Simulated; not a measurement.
**A computed series for GaAs: thickness series**

Start from GaAs in the zinc blende structure (space group F-43m, No. 216; a = 5.666 Å). Axes: x, y, z lie along the cube axes.

Free-standing slabs (2 atom(s) a layer) normal to [110] with 15 Å of vacuum; in-plane cell held at bulk, atoms relaxed with the cut slab's symmetry kept (a single layer is a set of flat zigzag chains).

Computed with an electronic-structure code, r2SCAN, PAW, cutoff 500 eV, no spin-orbit coupling, earlier PAW set.

Notes on the quantities. excess energy per area of both faces: slab less bulk energy over the cell's area: twice a surface energy.

```tsv
variant	excess energy per area of both faces	band gap	gap character
base	–	0.97 eV	–
1 layer	–	zero	–
2 layers	1.13 J/m²	1.91 eV	indirect, Γ → Γ–X (90 % along)
3 layers	1.53 J/m²	0.52 eV	indirect, Γ → X
4 layers	(withheld)	(withheld)	indirect, Γ → Γ–X (83 % along)
5 layers	1.45 J/m²	1.07 eV	indirect, Γ → X
6 layers	1.44 J/m²	1.23 eV	indirect, Γ → X
7 layers	1.44 J/m²	1.07 eV	indirect, Γ → X
```

Problem. Fill in the withheld entries from the trend.

Solution. 
- 4 layers, excess energy per area of both faces: 1.42 J/m²
- 4 layers, band gap: 1.31 eV

The excess energy carries the mismatch between the slab's and the bulk's meshes. No phonon test of stability was made. All final runs are without spin polarisation. The zero or small gap of GaAs can change with the level of theory. Labels are those of the standard path for the cell's own space group.
